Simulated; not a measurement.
## Worked example: self-consistent single point of a (100) slab of Pb (cut from a parent of space group no. 225; 4 atoms in the cell)

Computed with PBE, PAW files (plane waves).

The input file:

Input:
```yaml
# Pb
crystal:
  lattice:
    - [3.46884400, 0.00000000, 0.00000000]
    - [-3.46884400, 3.46884400, 0.00000000]
    - [0.00000000, 0.00000000, 23.48430000]
  atoms:
    - { symbol: Pb, position: [0.00000000, 0.00000000, 0.44688600] }
    - { symbol: Pb, position: [1.00000000, 0.50000000, 0.34065300] }
    - { symbol: Pb, position: [0.00000000, 0.00000000, 0.65934700] }
    - { symbol: Pb, position: [1.00000000, 0.50000000, 0.55311400] }
basis:
  ecutwfc: 30.9 Ry
kpoints:
  mp_grid: { grid: [11, 11, 1] }
hamiltonian:
  xc: pbe
  pseudopotentials: { paw: { folder: ./paw }, kind: paw }
efield:
  axis: 3
  dipole_correction: true
scf:
  occupations: { method: cold, width: 0.0037 Ry }
output:
  forces: true
  eigenvalues: true
```

Output (repeated stretches shortened):

```
WARN dft: RAYON_NUM_THREADS=1 ignored (pool sized by the plan → 1); use --threads N
Pseudopotentials: kind: paw
Pseudopotential: Pb, paw, valence charge 14
Crystal: 4 atoms, lattice volume = 282.584 Å³
Basis set: ecut = 420.4159175005146 eV, 5459 PW (Γ), exchange–correlation on 48×72×320 points (8 copies of the dense FFT grid, shifted against one another)
Bands: 34, of which v1, the nominal top of the filled ones, is band 28 counted from 1 (27 counted from 0)
Symmetry: 8 space group operations
k-points: 21 of 121
Initial density: superposition of atomic densities (neutral atoms: chi_scale 0, normalization atom)
Initial wavefunctions: pseudopotential atomic-orbital guess
Eigensolver: davidson
Functional: x = pbe(κ = 0.804, μ = 0.2195149727645171), c = pbe(β = 0.06672455060314922)
iter 1 solved again at ethr=1.47e-3 eV; its pass at ethr=3.10e-3 eV (dr2=8.21e-1 eV) is discarded
SCF iter   1: F=—  HF=-47634.935091 eV  |F-HF|=—  |Δ(HF+E_count)|=         —  Δρ=6.40e-3  dr2=8.66e-1  ethr=1.47e-3  p=0.000 e·Å  D=5.90e-14 V/Å  ΔV_dip=-0.00 eV  dr2_dipole=4.38e-12  V_vac-E_F(+/−)=4.77/4.77 eV  ⟨swp⟩=1.0  Hψ=4268  notcnv=0
all-band conjugate gradients solve this SCF's bands
efield: sawtooth ramp at fractional position 0.9500 (placed from the atoms, in the widest stretch of the axis that holds none …
preconditioner: auto → LDOS
SCF iter   2: F=—  HF=-47634.907061 eV  |F-HF|=—  |Δ(HF+E_count)|=   2.80e-2  S|Δr|=    0.00e0  Δρ=5.94e-3  dr2=1.01e0  ethr=1.47e-3  p=0.000 e·Å  D=2.40e-6 V/Å  ΔV_dip=-0.00 eV  dr2_dipole=1.25e-10  V_vac-E_F(+/−)=3.48/3.48 eV  ⟨swp⟩=4.6  Hψ=1918  [...]
SCF iter   3: F=—  HF=-47634.815025 eV  |F-HF|=—  |Δ(HF+E_count)|=   9.20e-2  S|Δr|=    0.00e0  Δρ=1.75e-3  dr2=5.18e-2  ethr=1.47e-3  p=0.000 e·Å  D=1.60e-6 V/Å  ΔV_dip=-0.00 eV  dr2_dipole=2.74e-12  V_vac-E_F(+/−)=3.92/3.92 eV  ⟨swp⟩=3.2  Hψ=1183  [...]
SCF iter   4: F=—  HF=-47634.810649 eV  |F-HF|=—  |Δ(HF+E_count)|=   4.38e-3  S|Δr|=    0.00e0  Δρ=5.79e-4  dr2=3.03e-3  ethr=9.24e-5  p=-0.000 e·Å  D=-2.76e-7 V/Å  ΔV_dip=0.00 eV  dr2_dipole=2.01e-10  V_vac-E_F(+/−)=3.71/3.71 eV  ⟨swp⟩=3.1  Hψ=1402 [...]
SCF iter   5: F=—  HF=-47634.810198 eV  |F-HF|=—  |Δ(HF+E_count)|=   4.51e-4  S|Δr|=    0.00e0  Δρ=1.86e-4  dr2=2.96e-4  ethr=5.40e-6  p=-0.000 e·Å  D=-5.15e-7 V/Å  ΔV_dip=0.00 eV  dr2_dipole=2.92e-11  V_vac-E_F(+/−)=3.67/3.67 eV  ⟨swp⟩=3.0  Hψ=1320 [...]
SCF iter   6: F=—  HF=-47634.810179 eV  |F-HF|=—  |Δ(HF+E_count)|=   1.97e-5  S|Δr|=    0.00e0  Δρ=5.17e-5  dr2=1.56e-5  ethr=5.28e-7  p=-0.000 e·Å  D=-5.29e-7 V/Å  ΔV_dip=0.00 eV  dr2_dipole=3.97e-12  V_vac-E_F(+/−)=3.66/3.66 eV  ⟨swp⟩=2.8  Hψ=1211 [...]
SCF iter   7: F=—  HF=-47634.810202 eV  |F-HF|=—  |Δ(HF+E_count)|=   2.34e-5  S|Δr|=    0.00e0  Δρ=1.81e-5  dr2=1.74e-6  ethr=2.79e-8  p=-0.000 e·Å  D=-2.97e-7 V/Å  ΔV_dip=0.00 eV  dr2_dipole=9.11e-15  V_vac-E_F(+/−)=3.65/3.65 eV  ⟨swp⟩=2.7  Hψ=1315 [...]
SCF iter   8: F=—  HF=-47634.810202 eV  |F-HF|=—  |Δ(HF+E_count)|=   4.18e-7  S|Δr|=    0.00e0  Δρ=5.64e-6  dr2=1.16e-7  ethr=3.11e-9  p=-0.000 e·Å  D=-1.20e-7 V/Å  ΔV_dip=0.00 eV  dr2_dipole=6.71e-14  V_vac-E_F(+/−)=3.65/3.65 eV  ⟨swp⟩=3.0  Hψ=1320 [...]
SCF iter   9: F=-47634.810203 eV  HF=-47634.810203 eV  |F-HF|=9.48e-9  |Δ(HF+E_count)|=   8.44e-8  S|Δr|=    0.00e0  Δρ=8.66e-7  dr2=1.69e-8  ethr=1.79e-10  p=-0.000 e·Å  D=-8.73e-9 V/Å  ΔV_dip=0.00 eV  dr2_dipole=1.21e-13  V_vac-E_F(+/−)=3.65/3.65 [...]
SCF 1 converged in 9 iterations: F = -47634.810203 eV  dr2 = 1.69e-8
SCF converged after 9 iterations
Stability not checked (fill_not_monotonic)
Free energy (F): -47634.810203 eV
Harris-Foulkes:  -47634.810203 eV  (|F-HF|=9.48e-9)
Internal energy: -47634.808365 eV  (E = F + TS)
E sigma→0 (E₀):  -47634.809590 eV
Entropy (-TS):   -0.001837 eV (-0.459 meV/atom)
Fermi energy:    2.764102 eV
Dipole field:    D = -0.000000 V/Å  (p = -0.000001 e·Å, saw-weighted, corrected)
Work function:   Φ+ = 3.6484 eV   Φ− = 3.6484 eV
Levels:          The Fermi level and band energies are counted from a zero that moves with the ramp; work functions are not
--- Per-component energies (eV) ---
  E_band       = -609.157811
  E_kinetic    = 1171.209587
  E_local      = -35393.559924  (includes V_loc(G=0)·N_el)
  E_nonlocal   = 1220.567257
  E_hartree    = 17010.715100
  E_xc         = -821.989328
  E_vxc        = -550.238449  (∫ρ·V_xc dr)
  E_paw        = -41572.599737  (= ΣΔE_a)
  E_vpaw       = -1078.550210  (= ΣTr[D̂ρ^β])
  E_aug_tail   = -0.000031  (compensation charges beyond the density's cutoff)
  E_efield     = 0.000000  (sawtooth field / dipole correction)
  E_vefield    = 0.000000  (∫n·V_field dr)
  E_ewald      = 10750.848711
  E_smearing   = -0.001837  (= −TS)
  E_closure    = 0.000000  (closes the sum)
  Σ components = -47634.810203   (vs F -47634.810203, Δ=0.00e0)
--- Forces (eV/Å), atoms counted from 1 ---
  atom   1  Pb     0.00000000     0.00000000    -0.53064167
  atom   2  Pb    -0.00000000    -0.00000000     0.15671403
  atom   3  Pb     0.00000000     0.00000000    -0.15671402
  atom   4  Pb    -0.00000000     0.00000000     0.53064164
  max |Σ_I F_I| component: 1.88e-8 eV/Å
--- Band table (eV; the first three rows and the last of 21) ---
  k-point 0: bands = ["-14.5722", "-14.5158", "-14.4628", "-14.4596", "-14.4352", "-14.3991", "-14.3726", "-14.3726", "-14.3331", "-14.2905", "-14.2882", "-14.2882", "-14.2463", "-14.2029", "-14.1919", "-14.1919", "-14.1594", "-14.1436", "-14.1212", [...]
  k-point 1: bands = ["-14.5560", "-14.5018", "-14.4523", "-14.4473", "-14.4230", "-14.3922", "-14.3772", "-14.3688", "-14.3255", "-14.2992", "-14.2968", "-14.2795", "-14.2430", "-14.2259", "-14.2009", "-14.1776", "-14.1689", "-14.1488", "-14.1355", [...]
  k-point 2: bands = ["-14.5197", "-14.4714", "-14.4269", "-14.4135", "-14.3996", "-14.3862", "-14.3746", "-14.3591", "-14.3163", "-14.3038", "-14.3029", "-14.2592", "-14.2567", "-14.2412", "-14.2192", "-14.1860", "-14.1796", "-14.1730", "-14.1522", [...]
  k-point 20: bands = ["-14.5274", "-14.5243", "-14.4631", "-14.4597", "-14.4026", "-14.4003", "-14.3823", "-14.3796", "-14.2569", "-14.2558", "-14.2030", "-14.2022", "-14.1624", "-14.1594", "-14.1453", "-14.1427", "-14.1020", "-14.1003", [...]
```

The run converged in 9 iterations.

The starting cell comes from a database of computed structures (which also holds hypothetical and non-ambient phases and stackings), without a prior relaxation at this level. The slab is cut from that crystal, and its faces are unrelaxed. Its lattice was rescaled in the plane by a random factor within 2.5 % of one. Spin-orbit coupling is off.
